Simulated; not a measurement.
Start from HfO2 in the fluorite structure (space group Fm-3m, No. 225; a = 5.098 Å). Axes: x, y, z lie along the cube axes.

Calculations: PBE, spin-orbit coupling left out.

Strains are applied to the cell and any free atomic positions relax.

One change was made to it. Results:

| quantity | base | after |
|---|---|---|
| energy relative to the base (free energy F) | 0 meV/atom | +0.5 meV/atom |
| band gap | 3.75 eV | 3.72 eV |

Question: Which of these changes matches the shifts?
A. uniaxial strain ε_zz = −0.50 %
B. uniaxial strain ε_zz = −1.50 %
C. uniaxial strain ε_zz = −2.50 %
D. uniaxial strain ε_zz = +2.50 %
E. uniaxial strain ε_zz = +3.00 %

Answer: A, uniaxial strain ε_zz = −0.50 %. For comparison, the band gap in the other runs: uniaxial strain ε_zz = +3.00 % gives 3.48 eV; uniaxial strain ε_zz = −2.50 % gives 3.58 eV; uniaxial strain ε_zz = +2.50 % gives 3.54 eV; uniaxial strain ε_zz = −1.50 % gives 3.67 eV.

Spin-orbit coupling, missing from the scalar runs, can matter with Hf. No phonon test of stability was made. This is not the structure that HfO2 has at room temperature and ambient pressure.
